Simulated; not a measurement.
An unnamed-code run: CsSnI3 with a change (uniaxial strain ε_yy = +2.74 %); PBE/PAW in the unnamed code, spin-orbit coupling left out, earlier PAW set.

Input:

Unnamed-code input:
```yaml
crystal:
  lattice:
    - [6.2712218208, 0, 0]
    - [0, 6.4430532987, 0]
    - [0, 0, 6.2712218208]
  atoms:
    - { symbol: Cs, position: [0, 0, 0] }
    - { symbol: Sn, position: [0.5, 0.5, 0.5] }
    - { symbol: I, position: [0, 0.5, 0.5] }
    - { symbol: I, position: [0.5, 0.5, 0] }
    - { symbol: I, position: [0.5, 0, 0.5] }
basis: { ecutwfc: 420, ecutrho_ratio: 4, xc_grid: 2, fft_grid_basis: typed }
kpoints: { mp_grid: { grid: [6, 6, 6] } }
hamiltonian:
  xc: pbe
  dispersion: none
  pseudopotentials: { paw: { folder: ./paw }, kind: paw }
scf: { occupations: { method: fermi_dirac, width: 0.05 }, convergence: { dr2_threshold: 0.0000000005 } }
relax: { f_tol: 0.005, max_steps: 50 }
output: { forces: true, stress: true }
checkpoint: { write: state.ck, write_every: 1000 }
```

Output:

```
Relaxation: its limit of steps is 50 (relax.max_steps)
WARN dft: RAYON_NUM_THREADS=1 ignored (pool sized by the plan → 1); use --threads N
Pseudopotentials: kind: paw
Pseudopotential: Cs, paw, valence charge 9
Pseudopotential: Sn, paw, valence charge 14
Pseudopotential: I, paw, valence charge 17
Functional definition: PBE
Crystal: 5 atoms, lattice volume = 253.394 Å³
Basis set: ecut = 420 eV, 4961 PW (Γ), exchange–correlation on 90×90×90 points (8 copies of the dense FFT grid, shifted against one another)
Bands: 45, of which v1, the nominal top of the filled ones, is band 37 counted from 1 (36 counted from 0)
Symmetry: 16 space group operations
Space group: P4/mmm (ITA 123), of the structure as read, at distance tolerance 6.3e-5 Å
k-points: 40 of 216
Initial density: superposition of atomic densities (chi_scale 0.1, normalization cell, long waves kept (reshape's long-wave potential 0.01 eV rms))
Initial wavefunctions: pseudopotential atomic-orbital guess
Eigensolver: davidson
Functional: x = pbe(κ = 0.804, μ = 0.2195149727645171), c = pbe(β = 0.06672455060314922)
SCF iter   1: F=—  HF=-34240.333397 eV  |F-HF|=—  |Δ(HF+E_count)|=         —  Δρ=2.37e-2  dr2=3.02e0  ethr=3.10e-3  ⟨swp⟩=9.7  Hψ=8458  notcnv=0  defer=7
all-band conjugate gradients solve this SCF's bands
preconditioner: auto → Resta (q_TF=auto, 2.222 Å⁻¹)
SCF iter   2: F=—  HF=-34239.285095 eV  |F-HF|=—  |Δ(HF+E_count)|=    1.05e0  Δρ=9.52e-3  dr2=6.22e-1  ethr=3.10e-3  ⟨swp⟩=4.5  Hψ=3495  notcnv=0  defer=78
SCF iter   3: F=—  HF=-34239.028853 eV  |F-HF|=—  |Δ(HF+E_count)|=   2.56e-1  Δρ=2.93e-3  dr2=7.44e-2  ethr=8.40e-4  ⟨swp⟩=4.7  Hψ=3459  notcnv=0  defer=79
SCF iter   4: F=—  HF=-34239.005268 eV  |F-HF|=—  |Δ(HF+E_count)|=   2.36e-2  Δρ=1.40e-3  dr2=7.72e-3  ethr=1.01e-4  ⟨swp⟩=4.7  Hψ=3918  notcnv=0  defer=70
SCF iter   5: F=—  HF=-34239.003932 eV  |F-HF|=—  |Δ(HF+E_count)|=   1.34e-3  Δρ=3.76e-4  dr2=5.38e-4  ethr=1.04e-5  ⟨swp⟩=2.6  Hψ=3736  notcnv=0  defer=66
SCF iter   6: F=—  HF=-34239.004346 eV  |F-HF|=—  |Δ(HF+E_count)|=   4.15e-4  Δρ=1.17e-4  dr2=4.06e-5  ethr=7.26e-7  ⟨swp⟩=2.1  Hψ=2659  notcnv=0  defer=64
SCF iter   7: F=—  HF=-34239.004374 eV  |F-HF|=—  |Δ(HF+E_count)|=   2.76e-5  Δρ=3.27e-5  dr2=2.50e-6  ethr=5.48e-8  ⟨swp⟩=2.0  Hψ=2583  notcnv=0  defer=64
SCF iter   8: F=—  HF=-34239.004347 eV  |F-HF|=—  |Δ(HF+E_count)|=   2.66e-5  Δρ=7.10e-6  dr2=1.94e-7  ethr=3.38e-9  ⟨swp⟩=2.0  Hψ=3250  notcnv=0  defer=64
SCF iter   9: F=—  HF=-34239.004347 eV  |F-HF|=—  |Δ(HF+E_count)|=   1.52e-7  Δρ=1.96e-6  dr2=1.54e-8  ethr=2.63e-10  ⟨swp⟩=2.0  Hψ=3215  notcnv=0  defer=64
SCF iter  10: F=—  HF=-34239.004347 eV  |F-HF|=—  |Δ(HF+E_count)|=   3.35e-8  Δρ=4.92e-7  dr2=1.09e-9  ethr=2.08e-11  ⟨swp⟩=2.0  Hψ=2976  notcnv=0  defer=64
SCF iter  11: F=-34239.004347 eV  HF=-34239.004347 eV  |F-HF|=2.76e-10  |Δ(HF+E_count)|=   1.50e-9  Δρ=1.53e-7  dr2=9.15e-11  ethr=1.00e-12  ⟨swp⟩=5.0  Hψ=6160  notcnv=0
SCF 1 converged in 11 iterations: F = -34239.004347 eV  dr2 = 9.15e-11
relax step   1: F+E_penalty+E_count = -34239.00434747 eV  Δ(F+E_penalty+E_count) = +0.000e0 eV  max|allowed force component| = 3.420e-29 eV/Å  Δτ_max = 0.0000 Å  (11 SCF iters, accepted)
the relaxation is at rest under the 16 symmetry operations that the run kept from its start: a minimum is not shown …
SCF converged after 11 iterations
Free energy (F): -34239.004347 eV
Harris-Foulkes:  -34239.004347 eV  (|F-HF|=2.76e-10)
Internal energy: -34239.004275 eV  (E = F + TS)
E sigma→0 (E₀):  -34239.004311 eV
Entropy (-TS):   -0.000073 eV (-0.015 meV/atom)
Fermi energy:    4.743064 eV
--- Per-component energies (eV) ---
  E_band       = -1457.176472
  E_kinetic    = 784.446518
  E_local      = -9696.542257  (includes V_loc(G=0)·N_el)
  E_nonlocal   = 513.784171
  E_hartree    = 4401.957691
  E_xc         = -628.154979
  E_vxc        = -549.210598  (∫ρ·V_xc dr)
  E_paw        = -23779.101312  (= ΣΔE_a)
  E_vpaw       = -1313.562681  (= ΣTr[D̂ρ^β])
  E_aug_tail   = -0.007173  (compensation charges beyond the density's cutoff)
  E_ewald      = -5835.386934
  E_smearing   = -0.000073  (= −TS)
  E_closure    = -0.000000  (closes the sum)
  Σ components = -34239.004347   (vs F -34239.004347, Δ=0.00e0)
  [band-id]    e_kinetic+e_local+e_nonlocal+2·e_hartree+e_vxc+e_vpaw+e_augmentation_tail = -1457.176638   (vs E_band -1457.176472, Δ=-1.66e-4)
--- Forces (eV/Å), atoms counted from 1 ---
  atom   1  Cs     0.00000000     0.00000000     0.00000000
  atom   2  Sn     0.00000000     0.00000000     0.00000000
  atom   3  I      0.00000000     0.00000000    -0.00000000
  atom   4  I      0.00000000     0.00000000     0.00000000
  atom   5  I      0.00000000     0.00000000     0.00000000
  max |Σ_I F_I| component: 8.14e-29 eV/Å
--- Stress (GPa, compression-positive) ---
       -0.029790       0.000000       0.000000
        0.000000      -0.755178       0.000000
        0.000000       0.000000      -0.029790
  P = ⅓ Tr σ = -0.2716 GPa (-2.716 kbar)
  The stress holds the Pulay correction. Without it, at fixed plane waves, as pw.x and ABINIT print it: P = -0.2775 GPa
  The stress includes an estimate of the error left by incomplete SCF convergence (largest component 0.0000 GPa).
--- Band table ---
  band table: none
--- Relaxed structure (1 steps of the walk, 1 accepted, 0 SCFs on fresh bases) ---
  F+E_penalty+E_count = -34239.00434747 eV   max|allowed force component| = 3.420e-29 eV/Å
  atoms:
    - { symbol: Cs, position: [0.0, 0.0, 0.0] }
    - { symbol: Sn, position: [0.5, 0.5, 0.5] }
    - { symbol: I, position: [0.0, 0.5, 0.5] }
    - { symbol: I, position: [0.5, 0.5, 0.0] }
    - { symbol: I, position: [0.5, 0.0, 0.5] }
```

Spin-orbit coupling, missing from the scalar runs, can matter with I. Stability against distortions was not tested. The cell was made from CsSnI$_{3}$ in the cubic perovskite structure (space group Pm-3m, No. 221) by this change: uniaxial strain ε_yy = +2.74 %. Many cubic perovskites are stable only at high temperature; tilts and polar distortions were not tested.
